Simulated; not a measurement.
Carrier properties of PbI2 under load (space group R-3m)

Given:

```xyz
3
Lattice="2.1380 1.2343 6.7328 -2.1380 1.2343 6.7328 0.0000 -2.4687 6.7328" Properties=species:S:1:pos:R:3 pbc="T T T"
Pb     0.0000     0.0000     0.0000
I      0.0000     0.0000    15.4087
I      0.0000     0.0000     4.7898
```

Method: PBEsol+D3BJ with spin-orbit coupling, rigid bands (plane waves, PAW). Condition of this run: hydrostatic pressure 2 GPa (the target of the relaxation). How the cell was made: cell and atoms relaxed with PBEsol+d3bj, then loaded as said.

```json
{
 "band_gap": "0.99 eV",
 "electron conductivity mass (300 K, dilute)": "0.20 (x), 0.20 (y), 1.07 (z) mₑ",
 "hole conductivity mass (300 K, dilute)": "0.25 (x), 0.25 (y), 0.29 (z) mₑ",
 "effective density of states N_c (300 K)": "4.5e18 cm⁻³",
 "effective density of states N_v (300 K)": "3.1e18 cm⁻³",
 "density_of_states_mass_electrons": "0.32 mₑ",
 "density_of_states_mass_holes": "0.25 mₑ",
 "Seebeck coefficient, n-type 1e19 cm⁻³, 300 K": "-160 μV/K",
 "Seebeck coefficient, p-type 1e19 cm⁻³, 300 K": "137 μV/K"
}
```

Rigid bands; masses and Seebeck coefficients take one relaxation time τ for all states and one kind of carrier; polarons and phonon drag are left out. Geometry: cell and atoms relaxed with PBEsol+D3(BJ).

PBEsol with a dispersion correction tends to overbind, so the cell can be several per cent short, in bad cases over ten, which usually narrows a gap: PbI2 under load (space group R-3m).
